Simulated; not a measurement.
Structure of amorphous Sb22Se33 (periodic cell): The frame is taken from the quench, at a set temperature of 300 K (mean kinetic temperature of the stretch 299 K), run with the CHGNet potential and a short-range wall. The volume is set by the preparation, not predicted. It is a model cell: composition and starting density were chosen by hand, and all elements were melted together. Levels lie close to the Fermi energy in this frame, and no moments were tried. The stretch lasted under a few ps.

```
Sb2Se3
1.0
   11.79196     0.00000     0.00000
    0.00000    11.79196     0.00000
    0.00000     0.00000    11.79196
Sb Se
22 33
Direct
  0.00885   0.86839   0.95012
  0.01968   0.62275   0.25198
  0.85854   0.31195   0.17747
  0.97951   0.03189   0.44609
  0.72897   0.02741   0.64091
  0.95506   0.59307   0.87805
  0.11044   0.06487   0.18740
  0.42994   0.17360   0.95939
  0.61611   0.70369   0.06187
  0.34401   0.62906   0.59409
  0.90099   0.41453   0.63145
  0.61931   0.07363   0.17721
  0.09669   0.32126   0.44401
  0.97298   0.71967   0.63171
  0.43414   0.47788   0.89871
  0.41454   0.18364   0.46894
  0.55378   0.92038   0.85563
  0.11328   0.15123   0.80189
  0.53998   0.88381   0.37207
  0.71162   0.67585   0.72237
  0.50588   0.40042   0.22719
  0.58051   0.42162   0.58707
  0.86574   0.53207   0.11617
  0.62252   0.55539   0.31510
  0.65046   0.28886   0.05616
  0.35309   0.73294   0.40075
  0.43837   0.68700   0.81164
  0.10042   0.57649   0.05054
  0.59153   0.65642   0.54066
  0.87201   0.26573   0.45366
  0.68437   0.07853   0.87501
  0.50644   0.94752   0.62165
  0.78794   0.78325   0.93672
  0.09950   0.84010   0.49613
  0.38156   0.19167   0.25443
  0.99309   0.09872   0.98749
  0.45314   0.94412   0.08665
  0.14535   0.72626   0.79188
  0.38196   0.43179   0.45490
  0.20333   0.10381   0.48421
  0.89468   0.07740   0.23197
  0.09673   0.30741   0.22962
  0.71085   0.83672   0.22830
  0.13154   0.40871   0.68227
  0.95089   0.02230   0.71564
  0.70146   0.45805   0.78557
  0.88845   0.58111   0.45849
  0.42302   0.31885   0.70929
  0.27146   0.01908   0.90605
  0.63972   0.11570   0.38971
  0.11291   0.83537   0.15931
  0.94452   0.34486   0.84704
  0.81779   0.86779   0.52437
  0.26582   0.32629   0.96699
  0.41111   0.58673   0.10604
```

The numbers are results of PBE-D3(BJ), scalar-relativistic without spin-orbit coupling, PAW (unnamed code default set, large-core Se) (plane waves to 420 eV), not measurements. Sampling: one k-point at (1/4, 1/4, 1/4); Fermi-Dirac width 0.05 eV; no spin polarisation. One k-point is coarse where levels lie close to the Fermi energy, as here: forces can move by some tenths of an eV/Å on a denser mesh.

### Question
What static pressure (without the ions' kinetic part) does the frame have on this sampling and cutoff?

### Answer
-0.32 GPa

### Question
What forces act on the atoms?

### Answer

```
atom     Fx     Fy     Fz
----  -----  -----  -----
Sb1    0.75   0.10  -0.05
Sb2    0.05   0.33   0.48
Sb3    0.27   0.11   0.28
Sb4   -0.34  -0.87   1.17
Sb5   -0.95   1.22  -0.07
Sb6    0.72  -0.42   0.48
Sb7    0.46   0.30  -0.41
Sb8   -0.65   0.19  -0.52
Sb9   -0.15  -0.06   1.11
Sb10   0.27   0.20  -0.14
Sb11   0.50   0.08  -0.03
Sb12   0.26  -0.10  -0.88
Sb13   0.47  -0.27   0.55
Sb14  -0.12   0.52  -0.89
Sb15   0.30  -0.29   0.34
Sb16   0.31   0.40   0.45
Sb17  -1.27  -1.25   0.04
Sb18   0.14   0.58   0.11
Sb19  -0.45  -0.47   0.49
Sb20  -0.19  -0.14   0.29
Sb21  -0.49   0.53  -0.58
Sb22   0.06  -0.32  -0.34
Se23  -1.00   0.28   0.03
Se24   1.02   0.30   0.18
Se25  -0.23   0.35   0.30
Se26  -0.18   0.36  -0.27
Se27  -0.14  -0.22   0.10
Se28   0.83  -0.26  -0.92
Se29  -0.70  -0.44  -0.35
Se30   0.22   0.05   0.32
Se31   0.89   1.00  -0.03
Se32   0.30  -0.05   0.29
Se33   0.76   0.44  -0.22
Se34   0.63  -0.19  -0.59
Se35  -0.21  -0.73  -0.94
Se36  -0.21   0.22   0.41
Se37   0.07  -0.14   0.08
Se38  -0.25  -0.45   0.24
Se39   0.01  -0.51  -0.64
Se40  -0.61   0.63   0.19
Se41  -0.47  -0.83   0.19
Se42  -0.03   0.57  -1.03
Se43  -0.05  -0.26  -0.17
Se44  -0.63   0.18  -0.55
Se45   0.71  -0.47   0.16
Se46  -0.58   0.73   0.49
Se47   0.20   0.14   0.17
Se48   0.22  -0.06   0.36
Se49   0.16  -0.26  -0.25
Se50   0.46   0.24   0.87
Se51  -0.46  -0.17  -0.26
Se52   0.37  -0.06   0.57
Se53  -0.69  -0.47  -0.61
Se54   0.04   0.28   0.09
Se55  -0.40  -0.56  -0.08
```
(forces in eV/Å)
